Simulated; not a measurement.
Starting geometry of a relaxation of a model of amorphous Ti20O42Si, as a machine-learned potential (CHGNet) left it. It is a model cell: composition and starting density were chosen by hand, and all elements were melted together.

```
Ti20O42Si
1.0
    9.20551     0.00000     0.00000
    0.00000     9.20551     0.00000
    0.00000     0.00000     9.20551
Ti O Si
20 42 1
Direct
  0.05707   0.08660   0.29719
  0.86165   0.20461   0.60990
  0.26158   0.73558   0.01758
  0.90477   0.71756   0.87968
  0.80889   0.26558   0.21857
  0.71580   0.55640   0.11699
  0.23345   0.04261   0.62576
  0.22789   0.35002   0.40923
  0.53454   0.00845   0.05233
  0.45159   0.16653   0.29405
  0.99628   0.35882   0.91762
  0.03936   0.00847   0.95823
  0.48857   0.28808   0.64465
  0.37058   0.35251   0.03187
  0.52508   0.55713   0.83253
  0.88998   0.87844   0.51290
  0.60054   0.93514   0.68950
  0.36927   0.67809   0.56799
  0.01769   0.56612   0.59263
  0.02549   0.74716   0.23216
  0.18745   0.04460   0.81238
  0.35874   0.36033   0.25285
  0.87171   0.91290   0.92727
  0.27317   0.25913   0.59245
  0.51784   0.96460   0.27729
  0.51269   0.75017   0.71320
  0.48468   0.49623   0.63428
  0.04292   0.03752   0.53177
  0.19927   0.65774   0.19106
  0.53434   0.49176   0.05067
  0.10697   0.79390   0.90764
  0.06682   0.30725   0.31727
  0.66603   0.73529   0.20165
  0.91577   0.66133   0.09136
  0.91755   0.74221   0.67075
  0.64583   0.17229   0.16176
  0.41843   0.85208   0.03092
  0.68338   0.83911   0.47874
  0.21155   0.53768   0.52306
  0.61134   0.00537   0.87464
  0.69094   0.26965   0.67192
  0.74194   0.44677   0.27875
  0.84097   0.38905   0.03453
  0.53033   0.25075   0.44389
  0.26044   0.10998   0.35798
  0.12449   0.93222   0.14105
  0.84845   0.17199   0.39458
  0.71469   0.62745   0.88956
  0.79169   0.00504   0.64439
  0.39314   0.15086   0.06807
  0.45549   0.05689   0.63938
  0.33807   0.59704   0.89457
  0.25998   0.83995   0.58745
  0.46058   0.33508   0.84617
  0.17887   0.36019   0.99909
  0.92760   0.91907   0.31384
  0.45022   0.70354   0.39285
  0.96999   0.14731   0.11171
  0.94068   0.39440   0.56695
  0.97245   0.67984   0.41954
  0.95871   0.19905   0.80676
  0.00759   0.53017   0.80893
  0.58133   0.80892   0.33529
```

Calculation: PBE, scalar-relativistic without spin-orbit coupling (plane waves to 420 eV, PAW). Sampling: the zone centre alone; Fermi-Dirac width 0.02 eV; no spin polarisation. The cell may change its shape at fixed volume.

Cut-offs for bonds: Ti-Ti 3.12 Å, Ti-O 2.40 Å, Ti-Si 2.78 Å, O-O 1.58 Å, O-Si 2.12 Å, Si-Si 2.60 Å. Two cations that share two anions don't count as bonded, nor two that share one unless they lie closer than Ti-Ti 3.04 Å, Ti-Si 2.71 Å, Si-Si 2.38 Å.

Problem. What does the relaxation do?

Solution. The energy falls by 12 meV/atom in 19 steps, and the largest force component goes from 0.43 to 0.020 eV/Å. The calculation finished and met its thresholds. Stress components of up to 1.3 GPa stay. Mean coordination at one set of cut-offs (metal atoms count anions alone where O, N, F or Cl are present): Ti 5.40 to 5.35, O 2.67 to 2.64, Si 4.00 to 4.00.

Problem. Which 6 atoms move most, and how (Å, apart from the cell's own change and a common shift)?

Solution. 
```csv
atom,dx,dy,dz
O52,-0.08,0.05,-0.63
O61,0.14,0.40,-0.35
O59,-0.31,0.31,-0.15
O30,-0.29,0.25,-0.08
Ti3,0.05,-0.29,-0.22
O53,-0.09,-0.07,0.29
```
